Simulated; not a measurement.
# Response to strain in InHO2

Consider InHO₂ (space group Pmn2_1, No. 31; a = 3.2918 Å, b = 4.5634 Å, c = 5.2942 Å). Axes: x, y, z lie along a, b, c of the conventional cell.

Strains are applied to the cell and any free atomic positions relax; under biaxial strain the out-of-plane vector relaxes too.

All numbers come from PBEsol (PAW; 420 eV plane waves; without spin-orbit coupling).

Notes on the quantities. energy relative to the base: free energy F; pressure: mean of the normal stresses, compression positive.

| case | energy relative to the base | pressure | band gap | shortest interatomic distance |
|---|---|---|---|---|
| base | 0 meV/atom | 0.00 GPa | 1.99 eV | 106.7 pm |
| biaxial strain −4.98 %, plane normal [001], relaxed out of plane | – | [?] | [?] | 110.6 pm |
| isotropic strain +0.47 % | +0.8 meV/atom | -1.82 GPa | 1.89 eV | 106.0 pm |
| isotropic strain +0.84 % | +2.6 meV/atom | [?] | 1.82 eV | 105.4 pm |
| tensor shear ε_yz = +1.04 % | +1.3 meV/atom | 0.04 GPa | 1.96 eV | 106.6 pm |

Problem. What belongs in the blanks?

Solution. 
- biaxial strain −4.98 %, plane normal [001], relaxed out of plane, pressure: 9.10 GPa
- biaxial strain −4.98 %, plane normal [001], relaxed out of plane, band gap: 2.06 eV
- isotropic strain +0.84 %, pressure: -3.16 GPa

Stability against distortions was not tested.
